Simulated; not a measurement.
Starting structure for a constructed model of the (111)A surface of zinc-blende AlAs, Al-terminated, 2x2 Mg adatom at H3 (bottom of the slab: 3 H on 4 bottom sites).

```xyz
36
Lattice="8.1015 0.0000 0.0000 -4.0507 7.0161 0.0000 0.0000 0.0000 30.0000" Properties=species:S:1:pos:R:3 pbc="T T T"
As     0.0000     0.0000     9.7110
As     4.0507     0.0000     9.7110
As    -2.0254     3.5080     9.7110
As     2.0254     3.5080     9.7110
Al     2.0254     1.1693    10.5379
Al     6.0761     1.1693    10.5379
Al     0.0000     4.6774    10.5379
Al     4.0507     4.6774    10.5379
As     2.0254     1.1693    13.0184
As     6.0761     1.1693    13.0184
As     0.0000     4.6774    13.0184
As     4.0507     4.6774    13.0184
Al     0.0000     2.3387    13.8453
Al     4.0507     2.3387    13.8453
Al    -2.0254     5.8467    13.8453
Al     2.0254     5.8467    13.8453
As     0.0000     2.3387    16.3259
As     4.0507     2.3387    16.3259
As    -2.0254     5.8467    16.3259
As     2.0254     5.8467    16.3259
Al     0.0000     0.0000    17.1527
Al     4.0507     0.0000    17.1527
Al    -2.0254     3.5080    17.1527
Al     2.0254     3.5080    17.1527
As     0.0000     0.0000    19.6333
As     4.0507     0.0000    19.6333
As    -2.0254     3.5080    19.6333
As     2.0254     3.5080    19.6333
Al     2.0254     1.1693    20.4601
Al     6.0761     1.1693    20.4601
Al     0.0000     4.6774    20.4601
Al     4.0507     4.6774    20.4601
H      0.0000     0.0000     8.1510
H      4.0507     0.0000     8.1510
H     -2.0254     3.5080     8.1510
Mg     0.0000     2.3387    21.8490
```

Level of theory: PBE (plane waves to 420 eV, PAW).

Slab: 36 atoms, 13.7 Å thick at the start with caps and adatoms (thin: gaps and levels are the slab's own); k 3x3x1, smearing 0.025 eV, dipole-corrected; 8 atoms held, the rest relaxed; symmetry of the start imposed; spin-polarised, no spin-orbit, no U. Held atoms (counted from 1): 9, 10, 11, 12, 13, 14, 15, 16.

### Question
Which atoms move most when this structure relaxes, how far, and what energy is gained?

### Answer
the energy falls by 1.33 eV. In PBE it is, or lies within 0.01 eV a 1x1 cell of, the lowest of the 2 structures of its composition computed so far; subsurface sites and larger cells were not tried. Moves over a fifth of the largest (Å, atoms counted from 1):

```
atom     Δx     Δy     Δz
----  -----  -----  -----
Al32   0.04   0.02  -0.70
Mg36  -0.12  -0.07   0.50
Al30  -0.10  -0.06   0.39
As4    0.00   0.00  -0.35
As26  -0.06  -0.04   0.19
H33   -0.02   0.01   0.20
H34    0.03   0.02   0.20
H35    0.00  -0.03   0.20
Al8   -0.16  -0.09  -0.01
Al5    0.00   0.18  -0.01
Al7    0.16  -0.09  -0.01
As1    0.03  -0.02   0.16
As2   -0.03  -0.02   0.16
As3    0.00   0.04   0.16
```

Path of the relaxation:

```tsv
step	E − E_final (eV)
1	1.334
3	0.512
4	0.484
6	0.402
8	0.068
10	0.019
11	0.006
13	0.000
```
